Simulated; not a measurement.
CdTe (I-4m2), r2SCAN with spin-orbit coupling, rigid bands: Condition of this run: biaxial stress in (001) of -1.5 GPa (compression positive) (the target of the relaxation). band gap 0.80 eV, N_c = 6.76e17 cm⁻³ and N_v = 4.87e18 cm⁻³ at 300 K, conductivity masses along z (a = (0.00, 3.38, 3.05) Å; b = (3.38, 0.00, 3.05) Å; c = (3.38, 3.38, 0.00) Å) of 0.0912 mₑ (electrons) and 0.203 mₑ (holes). Take k_BT = 0.02585 eV.

Task: Find the intrinsic carrier density and the intrinsic Fermi level.

Result: n_i = √(N_c N_v) exp(−E_g/2k_BT) = 1.81e18 × exp(−15.47) = 3.5e11 cm⁻³. The level lies (k_BT/2) ln(N_v/N_c) = 26 meV from mid-gap (positive towards the conduction band). Each 0.1 eV added to the gap lowers n_i by a factor of 6.9.

Task: What thermal injection velocity √(2k_BT/πm) limits a ballistic channel along the direction named?

Result: 1.78e7 cm/s for electrons and 1.19e7 cm/s for holes, a ratio of √(m_h/m_e) = 1.49, for dilute carriers.

Task: A film of it is 8 nm thick, with its normal along the direction named. Estimate the confinement energies in an infinite well.

Result: ħ²π²/(2m t²) = 0.376 eV·nm²/(m/mₑ × t²) gives 64.4 meV for electrons and 28.9 meV for holes, so the gap would widen to about 0.89 eV. Finite barriers and nonparabolic bands lower this, and with several valleys or bands the heaviest mass along the normal sets the lowest level, not this average.

Rigid, parabolic bands with the computed gap; masses take one relaxation time for all states. Geometry: cell and atoms relaxed with PBEsol.
